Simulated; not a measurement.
The reference is BaZrO3 in the cubic perovskite structure (space group Pm-3m, No. 221; a = 4.227 Å).

Method: plane-wave PAW DFT at the PBE level (unnamed code 420 eV), scalar-relativistic without spin-orbit coupling.

For the base:

- Smallest direct gap = 3.40 eV
- Electron mass = 0.36, 0.36, 2.8 mₑ (at Γ)

The change: every lattice vector is shortened by 0.60 %; the atoms relax in the strained cell.

**Question.** Estimate the effect on the smallest direct gap.

**Answer.** The smallest direct gap grows by 0.023 eV (3.40 eV → 3.43 eV).

**Question.** Estimate the effect on the energy relative to the base.

**Answer.** The energy rises by 2.3 meV/atom.

**Question.** What is the mean deformation potential ΔEg/Δln V of the fundamental gap, which is indirect (R to Γ)?

**Answer.** The mean deformation potential ΔEg/Δln V of the indirect gap is -2.4 eV (the gap grows from 3.18 eV to 3.22 eV).

**Question.** How does this affect the electron mass?

**Answer.** The electron mass (degenerate bands, along [100]) is still 0.36, 0.36, 2.8 mₑ (at Γ).

Masses are band curvatures over ±0.01 Å⁻¹ around the edge. Stability against distortions was not tested.
